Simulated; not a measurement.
A structure of InS on InS (facing atoms over hollows or bridges; InS a predicted or substrate-bound sheet, here free) off equilibrium:

```
CELL_PARAMETERS angstrom
      3.87341     0.00000     0.00000
     -1.93670     3.35447     0.00000
      0.00000     0.00000    31.70000
ATOMIC_POSITIONS crystal
  S  0.66667 0.33333 0.28391
  In 0.33333 0.66667 0.32145
  In 0.33333 0.66667 0.41041
  S  0.66667 0.33333 0.44795
  S  0.66667 0.83333 0.55205
  In 0.00000 0.50000 0.58959
  In 0.00000 0.50000 0.67855
  S  0.66667 0.83333 0.71609
```

All values below come from PBE+D3(BJ) (plane waves to 420 eV, PAW). Spin–orbit coupling is left out. Its k-point mesh 9×9×1, Fermi–Dirac width 0.01 eV. A dipole correction is on.

Problem. What forces act on the atoms (eV/Å, in the order given)?

Solution. 
```tsv
atom	Fx	Fy	Fz
S1	0.000	0.000	-0.029
In2	-0.001	0.000	0.138
In3	0.007	0.004	-0.093
S4	-0.005	-0.003	0.053
S5	0.005	0.003	-0.053
In6	-0.007	-0.004	0.093
In7	0.001	0.000	-0.138
S8	0.000	0.000	0.029
```
